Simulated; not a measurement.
**Au under a change: biaxial strain +3.00 %, plane normal [001], relaxed out of plane**

The parent structure is Au in the fcc (Cu type) structure (space group Fm-3m, No. 225; a = 4.158 Å; relaxed with 0.1 eV smearing). Axes: x, y, z lie along the cube axes.

The change: tensile biaxial strain of 3.00 % in the plane normal to [001], as in epitaxy on a mismatched substrate; the out-of-plane cell vector and the atoms relax.

All numbers come from PBE (PAW, scalar-relativistic without spin-orbit coupling). k-mesh 27×27×27 (Γ-centred); smearing 0.1 eV (Fermi–Dirac).

- Volume per atom = 18.07 Å³ (base 17.97 Å³)
- Space group = I4/mmm (No. 139) (base Fm-3m (No. 225))
- Shortest interatomic distance = 2.910 Å (base 2.940 Å)
- Energy relative to the base (free energy F) = +3.6 meV/atom
- Pressure (mean of the normal stresses, compression positive) = -0.6 GPa (base 0.0 GPa)
- Band gap = zero (base zero)
- Out-of-plane strain = -5.20 %
- Ratio −ε⊥/ε∥ = 1.73
- Mean in-plane stress (compression positive) = -1.0 GPa

Final structure (turned so that z lies along the plane normal):

```
Au
1.0
    3.02827     0.00000     0.00000
    0.00000     3.02827     0.00000
    1.51413    -1.51413     1.97078
Au
1
Direct
  0.00000   0.00000   0.00000
```

Whether these cells are dynamically stable was not tested.
